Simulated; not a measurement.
Defect calculation: Si interstitial in metastable tetragonal ZrO2

Level of theory: PBE, PAW (plane waves to 420 eV). A 2×2×2 supercell of 96 sites was used; the energies come from a 2×2×2 shifted sampling of its zone. Site at the start: void with 4O nearest. Energies of charged states are corrected for periodic images (point charge plus alignment at distant sites). Dielectric constants: PBE linear response of the host. A cell of this size leaves errors of a few tenths of an eV.  Spin–orbit coupling is left out. Each state is the lowest found from its start.

Formation energies E_f are given with the Fermi level at the valence-band maximum. Chemical conditions: O-rich (Δμ(Si) = -8.35 eV, bounded by alpha cristobalite; only phases computed here count, gases as isolated molecules at 0 K); Zr-rich (Δμ(Si) = -1.00 eV, bounded by ZrSi2 (Cmcm); only phases computed here count, gases as isolated molecules at 0 K). Reference phases: Si: silicon.

The name describes the start; the neighbours show where the atoms ended.

Charges from +3 to 0 were run; +4, the closed-shell Si⁴⁺ ion, wasn't tried and may be the lowest over much of the gap.

```csv
charge,moment (μB),largest move off a lattice site (Å),neighbours of the last Si atom of the defect at the end (Å),image correction with alignment (eV),"E_f, O-rich (eV)","E_f, Zr-rich (eV)"
+3,1.0,0.83,"O 1.71, O 1.74, O 1.75, O 1.77, O 1.88, O 2.46, Zr 2.57",0.30,2.91,-4.44
+2,not spin-polarised,0.76,"O 1.73, O 1.74, O 1.85, O 1.85, O 2.22, O 2.34, Zr 2.44",0.19,6.78,-0.57
+1*,1.0,0.82,"O 1.73, O 1.73, O 1.86, O 1.93, O 2.29, O 2.35, Zr 2.45",–,–,–
0†,not spin-polarised,0.90,"O 1.70, O 1.71, O 1.71, Zr 2.52, O 2.56, O 2.58, O 2.65",0.00,13.99,6.64
```

* At this level the carrier isn't localised at the defect: at charge +1 electrons occupy the conduction band. Such a state is shallow or no state of the defect, and this cell gives it no level.

† Not settled in this cell, so no level is given: charge 0: carriers not clearly localised.

Transition levels above the valence-band maximum: ε(+3/+2) = 3.87 eV, which this cell's errors don't tell apart from the conduction-band edge (PBE gap 4.03 eV). With a charge missing or unsettled, these needn't be thermodynamic levels.

Flagged in the runs: a doubtful potential alignment, a host whose relaxation on this sampling wasn't shown to rest, a strain field that reaches the edge of the cell.
